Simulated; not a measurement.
The parent structure is CdSiP2 in the chalcopyrite structure (space group I-42d, No. 122; a = 5.644 Å, c = 10.500 Å). Axes: x, y, z lie along a, b, c of the conventional cell.

The change: the cell is stretched by 0.90 % along z with no lateral relaxation; the atoms relax in the strained cell.

Levels (PAW): PBEsol (420 eV, no SOC); r2SCAN (500 eV, spin-orbit coupling left out); HSE06 (420 eV, scalar-relativistic without spin-orbit coupling).

At the geometry relaxed with PBEsol, these levels gave the following band gaps, in shuffled order: (a) 1.31 eV, (b) 2.06 eV, (c) 1.66 eV.

Match each gap to its level.

(a) PBEsol; (b) HSE06; (c) r2SCAN.

Single points use the geometry relaxed with PBEsol. Stability against distortions was not tested.
